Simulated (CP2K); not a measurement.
A short convergence ladder for Cl (Cm, 4 atoms in the cell)

```xyz
4
Lattice="3.8524 0.0000 0.0000 -1.2318 3.6501 0.0000 0.0000 0.0000 8.2848" Properties=species:S:1:pos:R:3 pbc="T T T"
Cl     2.2983     3.2012     7.4814
Cl     1.6326     2.2740     3.2891
Cl     0.9880     1.3761     4.9957
Cl     0.3223     0.4490     0.8533
```

Base method: PBEsol, GPW, DZVP-MOLOPT-SR-GTH basis, GTH-PBE potentials (GTH_POTENTIALS) (CP2K).

Base settings: CUTOFF = 400 Ry; REL_CUTOFF = 50 Ry; SMEAR/METHOD = FERMI_DIRAC; ELECTRONIC_TEMPERATURE = 116.05 K; KPOINTS/SCHEME = MONKHORST-PACK 3 3 1; XC_FUNCTIONAL = PBE:PBESOL; Cl/BASIS_SET = DZVP-MOLOPT-SR-GTH; Cl/POTENTIAL = GTH-PBE-q7; METHOD = GPW; EPS_DEFAULT = 1e-11.

**The setting rel cutoff**

The second cell is the first with its lattice scaled by 0.98.

The mesh stays at the base's, so the ladder's end is converged at best in this setting alone.

Only quantities that move along the ladder and can be compared are tabulated; the gap is left out on so coarse a mesh.

| REL_CUTOFF | free energy less the last step's (meV/atom) | energy of the compressed cell less the first (meV/atom) | pressure (GPa) | largest difference of a force vector from the last step's (eV/Å) |
|---|---|---|---|---|
| 20 Ry | -11.29 | 5.01 | -0.35 | 0.074 |
| 30 Ry | 0.02 | 1.36 | -0.74 | 0.000 |
| 40 Ry | -0.01 | 1.37 | -0.74 | 0.000 |
| 50 Ry | 0.00 | 1.37 | -0.74 | 0.000 |
| 60 Ry | 0.00 | 1.37 | -0.74 | 0.000 |
| 80 Ry | 0.00 | 1.37 | -0.74 | 0.000 |
| 100 Ry | 0.00 | 1.37 | -0.74 | 0.000 |

Coarsest REL_CUTOFF that holds the free energy within 5 meV/atom of the last step, with all finer ones: 30 Ry; the step before is off by 11 meV/atom.

Coarsest REL_CUTOFF that holds the forces within 0.02 eV/Å of the last step, with all finer ones: 30 Ry; the step before is off by 0.074 eV/Å.

Coarsest REL_CUTOFF that holds the pressure within 0.05 GPa of the last step, with all finer ones: 30 Ry; the step before is off by 0.40 GPa.

On the base run: the starting cell has typed, rounded lattice constants, without a prior relaxation at this level. Its lattice was rescaled by up to half a per cent. One atom was moved a little off its site on purpose. Values carry the incompleteness of an atom-centred basis. The potentials were made for another functional than the one used. The mesh is very coarse (it stands for a supercell whose shortest vector is 8 Å): a converged loop gives no converged values here.

Left out of this page: 1 run of the series unsound by tests on forces, stress, charge or solver warnings.
